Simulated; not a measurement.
# PbI2, element substitutions

Consider PbI₂ in the CdI2 type structure (space group P-3m1, No. 164; a = 4.559 Å, c = 6.973 Å).

Each row replaces one element on all its sites; cell and atoms are relaxed.

Calculations: Kohn–Sham DFT with the PBE-D3(BJ) functional, run with PAW and 420 eV plane waves, spin-orbit coupling left out, earlier PAW set.

```
variant      density  band gap  shortest interatomic distance  c/a ratio
-------  -----------  --------  -----------------------------  ---------
base      6.10 g/cm³   2.19 eV                        3.240 Å      1.529
Pb → Os   9.11 g/cm³         ?                              ?      1.429
I → Rh   13.19 g/cm³      zero                        2.706 Å      2.048
Pb → Cu            ?      zero                        2.757 Å          ?
```

Question: Complete the table.

Answer: 
- Pb → Os, band gap: 0.88 eV
- Pb → Os, shortest interatomic distance: 2.687 Å
- Pb → Cu, density: 6.39 g/cm³
- Pb → Cu, c/a ratio: 1.562

Spin-orbit coupling, missing from the scalar runs, can matter with I, Os and Pb. No phonon test of stability was made. As relaxed here, OsI2, Rh2Pb and CuI2 are hypothetical phases, not in the database extracts checked. The final runs are not spin-polarised. An odd electron count without spin: CuI2. Rh2Pb changed shape or symmetry markedly on relaxing and may have left the parent's structure type. Rh2Pb has a high density of states at the Fermi level and may be magnetic at this level.
